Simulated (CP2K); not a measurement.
CP2K run on AgCO3 (R-3c, 10 atoms in the cell): self-consistent single point.

Method: LDA (Pade form), GPW, DZVP-MOLOPT-SR-GTH basis, GTH-PADE potentials (GTH_POTENTIALS) in CP2K.

```xyz
10
Lattice="6.0313 0.0000 0.0000 3.9864 4.5260 0.0000 3.9864 1.8011 4.1522" Properties=species:S:1:pos:R:3 pbc="T T T"
Ag     7.0020     3.1635     2.0761
Ag     0.0000     0.0000     0.0000
C     10.5030     4.7453     3.1142
C      3.5010     1.5818     1.0381
O      6.5166     2.2380     0.0381
O      7.4874     4.0891     4.1141
O      5.0017     4.2785     2.0380
O      9.0023     2.0486     2.1142
O      5.9866     1.3923     3.1142
O      8.0173     4.9348     1.0381
```

Reference input (self-consistent single point, DFT LDA (Pade form), GPW, DZVP-MOLOPT-SR-GTH basis, GTH-PADE potentials (GTH_POTENTIALS)): CUTOFF = 500 Ry; REL_CUTOFF = 40 Ry; SMEAR/METHOD = FERMI_DIRAC; ELECTRONIC_TEMPERATURE = 1160.45 K; KPOINTS/SCHEME = MONKHORST-PACK 4 4 4; GAMMA_CENTERED = T; XC_FUNCTIONAL = PADE; Ag/BASIS_SET = DZVP-MOLOPT-SR-GTH-q11; Ag/POTENTIAL = GTH-PADE-q11; C/BASIS_SET = DZVP-MOLOPT-SR-GTH-q4; C/POTENTIAL = GTH-PADE-q4; O/BASIS_SET = DZVP-MOLOPT-SR-GTH-q6. This run's input differs from it in these lines:

```diff
@@ -16,3 +16,3 @@
     &MGRID
-      CUTOFF 500
+      CUTOFF 450
       REL_CUTOFF 40
```

Log, with long lists cut:

```
 SCF WAVEFUNCTION OPTIMIZATION

  Step     Update method      Time    Convergence         Total energy    Change
     1 NoMix/Diag. 0.30E+00      -     1.06667885      -181.5300817450 -1.82E+02
     2 Broy./Diag. 0.30E+00      -     0.13515910      -177.0333268477  4.50E+00
     3 Broy./Diag. 0.30E+00      -     0.17355974      -180.4843588006 -3.45E+00
     4 Broy./Diag. 0.30E+00      -     0.03260619      -182.1394764338 -1.66E+00
     5 Broy./Diag. 0.30E+00      -     0.03076520      -181.1675693991  9.72E-01
     6 Broy./Diag. 0.30E+00      -     0.00638989      -181.3321201333 -1.65E-01
   [... 10 lines left out ...]
    17 Broy./Diag. 0.30E+00      -     0.00000025      -181.3965547052 -2.16E-06
    18 Broy./Diag. 0.30E+00      -     0.00000014      -181.3965549526 -2.47E-07
    19 Broy./Diag. 0.30E+00      -     0.00000014      -181.3965581478 -3.20E-06
    20 Broy./Diag. 0.30E+00      -     0.00000002      -181.3965607927 -2.64E-06
  *** SCF run converged in    20 steps ***

  Overlap energy of the core charge distribution:               0.00000076965930
  Self energy of the core charge distribution:               -391.71621348180099
  Core Hamiltonian energy:                                    118.95723624903657
  Hartree energy:                                             126.77382164810003
  Exchange-correlation energy:                                -35.40516477699279
  Electronic entropic energy:                                  -0.00624120087673
  Fermi energy:                                                 0.12559420125878

  Total energy:                                              -181.39656079272871
  Total energy (extrapolated to T->0):                       -181.39344019229034

                     Mulliken Population Analysis

   [... lines left out ...]

 STRESS| Analytical stress tensor [bar]
 STRESS|                        x                   y                   z
 STRESS|      x       -3.71021891282E+04   4.67819375309E+03   3.07019186081E+03
 STRESS|      y        4.67819375309E+03  -4.53435071847E+04   1.38731712475E+03
 STRESS|      z        3.07019186081E+03   1.38731712475E+03  -4.65462867394E+04
 STRESS| 1/3 Trace                                            -4.29973276841E+04
```

The run converged in 20 iterations. Against the reference run the free energy is nearly the same (within 1 meV/atom), the pressure stays at -4.30 GPa and the largest force goes from 0.058 to 0.049 eV/Å.

The starting cell comes from a database of computed structures (which also holds hypothetical and non-ambient phases and stackings), without a prior relaxation at this level. Values carry the incompleteness of an atom-centred basis. The run is not spin-polarised, although Ag(II) has an open d⁹ shell and may carry a moment; magnetic states were not tried. It gives no clean gap (levels at the Fermi energy touch, overlap or are partly filled at this smearing), which alone does not show that the compound is a metal.

Cost on one core of a shared machine: roughly 2 min.
